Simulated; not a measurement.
A periodic model of molten titania (Ti16O32): The frame is taken from the liquid, at a set temperature of 2600 K (the stretch ran at a mean of 2574 K), run with the CHGNet potential and a short-range wall. O atoms were pushed apart under 1.9 Å during the dynamics, to hinder bonds among them. The volume is set by the preparation, not predicted. It is a model cell: composition and starting density were chosen by hand, and all elements were melted together. The stretch lasted under a few ps.

```yaml
crystal:
  lattice:
    - [8.21457, 0.00000, 0.00000]
    - [0.00000, 8.21457, 0.00000]
    - [0.00000, 0.00000, 8.21457]
  atoms:
    - { symbol: Ti, position: [0.53492, 0.99505, 0.64455] }
    - { symbol: Ti, position: [0.13586, 0.01810, 0.02688] }
    - { symbol: Ti, position: [0.25444, 0.68219, 0.86290] }
    - { symbol: Ti, position: [0.84785, 0.31838, 0.58610] }
    - { symbol: Ti, position: [0.43299, 0.80332, 0.24258] }
    - { symbol: Ti, position: [0.97189, 0.15166, 0.29657] }
    - { symbol: Ti, position: [0.23866, 0.32352, 0.62525] }
    - { symbol: Ti, position: [0.65449, 0.28983, 0.88986] }
    - { symbol: Ti, position: [0.71043, 0.50874, 0.32115] }
    - { symbol: Ti, position: [0.29236, 0.49052, 0.23295] }
    - { symbol: Ti, position: [0.90009, 0.55413, 0.00713] }
    - { symbol: Ti, position: [0.47425, 0.19492, 0.20910] }
    - { symbol: Ti, position: [0.71543, 0.66029, 0.69530] }
    - { symbol: Ti, position: [0.95208, 0.00115, 0.70372] }
    - { symbol: Ti, position: [0.74434, 0.92811, 0.99663] }
    - { symbol: Ti, position: [0.02942, 0.71205, 0.45116] }
    - { symbol: O, position: [0.99534, 0.31204, 0.15664] }
    - { symbol: O, position: [0.70203, 0.39387, 0.08461] }
    - { symbol: O, position: [0.32761, 0.06371, 0.30004] }
    - { symbol: O, position: [0.84651, 0.88535, 0.51850] }
    - { symbol: O, position: [0.28165, 0.49982, 0.73609] }
    - { symbol: O, position: [0.03180, 0.16342, 0.57321] }
    - { symbol: O, position: [0.42465, 0.82218, 0.75393] }
    - { symbol: O, position: [0.51687, 0.95939, 0.42987] }
    - { symbol: O, position: [0.57954, 0.49628, 0.73137] }
    - { symbol: O, position: [0.46953, 0.61565, 0.14476] }
    - { symbol: O, position: [0.11649, 0.56366, 0.05613] }
    - { symbol: O, position: [0.15143, 0.41057, 0.42516] }
    - { symbol: O, position: [0.59663, 0.64927, 0.48212] }
    - { symbol: O, position: [0.30172, 0.81580, 0.03789] }
    - { symbol: O, position: [0.44786, 0.36438, 0.36178] }
    - { symbol: O, position: [0.11970, 0.72196, 0.70738] }
    - { symbol: O, position: [0.86200, 0.63770, 0.23311] }
    - { symbol: O, position: [0.08712, 0.93056, 0.33934] }
    - { symbol: O, position: [0.39652, 0.29855, 0.05136] }
    - { symbol: O, position: [0.74596, 0.70100, 0.99008] }
    - { symbol: O, position: [0.57286, 0.08059, 0.92862] }
    - { symbol: O, position: [0.77261, 0.27331, 0.38436] }
    - { symbol: O, position: [0.72326, 0.85043, 0.78236] }
    - { symbol: O, position: [0.83650, 0.03949, 0.19665] }
    - { symbol: O, position: [0.43031, 0.18619, 0.69274] }
    - { symbol: O, position: [0.59717, 0.95409, 0.18514] }
    - { symbol: O, position: [0.26393, 0.67955, 0.40976] }
    - { symbol: O, position: [0.76211, 0.16195, 0.72222] }
    - { symbol: O, position: [0.91192, 0.45409, 0.79061] }
    - { symbol: O, position: [0.11810, 0.13227, 0.84084] }
    - { symbol: O, position: [0.84861, 0.54706, 0.50546] }
    - { symbol: O, position: [0.96709, 0.91511, 0.93113] }
```

These are PBE, scalar-relativistic without spin-orbit coupling (plane waves to 420 eV, PAW) values and carry that method's errors. Sampling: the zone centre alone; Fermi-Dirac width 0.1 eV; no spin polarisation.

### Question
What static pressure (without the ions' kinetic part) does the frame have on this sampling and cutoff?

### Answer
1.10 GPa

### Question
What forces act on the atoms?

### Answer

| atom | Fx | Fy | Fz |
|---|---|---|---|
| Ti1 | -1.14 | -2.12 | 0.19 |
| Ti2 | 2.01 | 0.30 | 0.24 |
| Ti3 | 1.78 | 0.27 | -1.88 |
| Ti4 | 2.05 | 1.92 | 0.18 |
| Ti5 | -0.23 | 4.08 | 2.73 |
| Ti6 | 1.37 | 0.83 | 2.96 |
| Ti7 | 1.74 | -0.34 | -0.22 |
| Ti8 | -3.38 | 1.78 | 0.14 |
| Ti9 | -2.18 | 1.55 | 1.13 |
| Ti10 | -0.82 | -0.85 | 1.82 |
| Ti11 | 0.79 | -3.24 | 1.03 |
| Ti12 | 2.31 | -3.27 | 2.71 |
| Ti13 | -1.39 | -4.33 | -4.12 |
| Ti14 | -1.24 | -2.77 | -0.60 |
| Ti15 | -2.61 | 0.06 | 3.65 |
| Ti16 | 1.28 | 2.69 | -1.32 |
| O17 | 1.42 | -1.18 | -0.85 |
| O18 | 0.56 | -0.44 | -1.10 |
| O19 | -1.89 | 0.89 | -2.83 |
| O20 | 2.78 | -0.44 | 1.88 |
| O21 | 0.11 | -3.08 | -0.27 |
| O22 | -0.40 | 1.98 | -1.48 |
| O23 | -0.23 | 0.30 | -0.67 |
| O24 | 0.44 | -0.25 | 4.32 |
| O25 | 1.67 | -2.50 | 2.32 |
| O26 | 0.18 | -1.98 | 0.79 |
| O27 | 2.06 | 0.95 | -0.61 |
| O28 | -0.05 | -0.61 | 0.85 |
| O29 | 0.31 | -0.17 | -2.06 |
| O30 | -1.79 | 4.09 | 1.54 |
| O31 | 0.20 | 0.57 | -1.03 |
| O32 | -3.52 | 2.56 | -1.79 |
| O33 | 1.12 | 0.01 | 1.35 |
| O34 | -1.28 | -1.53 | -0.43 |
| O35 | -2.25 | 2.01 | -1.66 |
| O36 | -0.69 | -0.51 | -0.38 |
| O37 | 1.71 | 1.19 | 0.73 |
| O38 | -0.46 | 0.60 | 0.77 |
| O39 | 0.06 | 5.51 | -1.45 |
| O40 | 0.35 | -1.56 | -3.53 |
| O41 | -1.63 | 1.42 | -1.49 |
| O42 | -1.39 | -2.11 | -2.36 |
| O43 | -0.10 | 0.15 | -3.06 |
| O44 | 0.62 | -0.82 | -0.20 |
| O45 | -1.50 | -0.27 | 0.60 |
| O46 | 1.18 | 0.03 | 0.78 |
| O47 | 1.63 | -0.77 | 2.10 |
| O48 | 0.43 | -0.63 | 0.60 |
(forces in eV/Å)
